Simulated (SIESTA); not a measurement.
Input and output of a self-consistent single point for ZrO₂ (Fm-3m, 3 atoms in the cell) (SIESTA).

Computed with GGA PBE+U, numerical atomic orbitals DZP, PseudoDojo PBE standard norm-conserving potentials (rewritten from UPF to PSML) (SIESTA).

```xyz
3
Lattice="0.0000 2.5128 2.5128 2.5128 0.0000 2.5128 2.5128 2.5128 0.0000" Properties=species:S:1:pos:R:3 pbc="T T T"
Zr     0.0000     0.0000     0.0000
O      1.2564     1.2564     1.2564
O      3.7691     3.7691     3.7691
```

Reference input (self-consistent single point, DFT, GGA PBE, numerical atomic orbitals DZP, PseudoDojo PBE standard norm-conserving potentials (rewritten from UPF to PSML)): XC.functional = GGA; XC.authors = PBE; potentials = PseudoDojo PBE standard; PAO.BasisSize = DZP; PAO.EnergyShift = 0.01 Ry; MeshCutoff = 350 Ry; kgrid.MonkhorstPack = 6 6 6; OccupationFunction = FD; ElectronicTemperature = 10 K; MaxSCFIterations = 150; SCF.Mixer.Method = Pulay; SCF.Mixer.Weight = 0.25. This run's input differs from it in these lines:

```diff
@@ -35,2 +35,11 @@
 ElectronicTemperature        10 K
+DFTU.ProjectorGenerationMethod 2
+DFTU.CutoffNorm              0.9
+DFTU.FirstIteration          true
+%block DFTU.proj
+  Zr 1
+  n=4 2
+  2.00 0.00
+  0.00 0.00
+%endblock DFTU.proj
```

Output, abridged:

```
        iscf     Eharris(eV)        E_KS(eV)     FreeEng(eV)     dDmax    Ef(eV) dHmax(eV)
   scf:    1    -2258.747028    -2273.853291    -2273.853291  1.805210 -4.443008  9.246023
   scf:    2    -2282.476140    -2279.153586    -2279.153586  0.198112 -6.224705  3.120670
   scf:    3    -2279.866563    -2279.762302    -2279.762302  0.112503 -3.883388  0.522893
   scf:    4    -2279.733998    -2279.756373    -2279.756373  0.034408 -4.084857  0.469354
   scf:    5    -2279.720906    -2279.772573    -2279.772573  0.039338 -4.476016  0.491941
   scf:    6    -2279.786482    -2279.780629    -2279.780629  0.023581 -4.263095  0.011682
   [... lines left out ...]
hubbard_term: recalculating local occupations   13
hubbard_term: maximum change in local occup.    0.000015
   scf:   19    -2279.683075    -2279.683076    -2279.683076  0.000045 -4.193738  0.008153
hubbard_term: recalculating local occupations   14
hubbard_term: maximum change in local occup.    0.000231
   scf:   20    -2279.682547    -2279.682543    -2279.682543  0.000378 -4.190341  0.000311
hubbard_term: recalculating local occupations   15
hubbard_term: maximum change in local occup.    0.000236
   scf:   21    -2279.682533    -2279.682533    -2279.682533  0.000097 -4.189989  0.000205
SCF Convergence by DM+H criterion
max |DM_out - DM_in|         :     0.0000967000
max |H_out - H_in|      (eV) :     0.0002049160
DFT+U population converged by dTol_pop criteria:
max |pop(DFT+U)_i - pop(DFT+U)_j|:     0.0002360041
SCF cycle converged after 21 iterations

Using DM_out to compute the final energy and forces
hubbard_term: recalculating local occupations   16
hubbard_term: maximum change in local occup.    0.000236
hubbard_term: recalculating Hamiltonian and forces

siesta: E_KS(eV) =            -2279.6831

siesta: E_KS - E_eggbox =     -2279.6831

siesta: Atomic forces (eV/Ang):
     1    0.000000    0.000000    0.000000
     2    0.000234    0.000234    0.000234
     3   -0.000235   -0.000235   -0.000235
   Tot   -0.000000   -0.000000   -0.000000
   Max    0.000235
   Res    0.000192    sqrt( Sum f_i^2 / 3N )
   [... lines left out ...]
siesta: FreeEng =     -2279.683122
   [... lines left out ...]
siesta:    -0.132907    0.000031    0.000031
siesta:     0.000031   -0.132907    0.000031
siesta:     0.000031    0.000031   -0.132907

siesta: Cell volume =         31.730681 Ang**3

siesta: Pressure (static):
siesta:                Solid            Molecule  Units
siesta:           0.00144754          0.00144774  Ry/Bohr**3
siesta:           0.13290685          0.13292544  eV/Ang**3
siesta:         212.94025619        212.97003669  kBar
```

The run converged in 21 iterations. Against the reference run the pressure goes from 16.16 to 21.29 GPa and the gap on the mesh goes from 3.203 to 3.744 eV.

The starting cell comes from a database of computed structures (which also holds hypothetical and non-ambient phases and stackings), without a prior relaxation at this level. Its lattice was rescaled by a random factor within 2.5 % of one. Spin polarisation is off. The U value is a test value, set on the Zr 4d shell, which is formally empty in ZrO₂. Values carry the incompleteness of an atom-centred basis. With a pressure of about 21 GPa the cell is away from its equilibrium volume at this level.

Cost on one core of a shared machine: roughly 2 min.
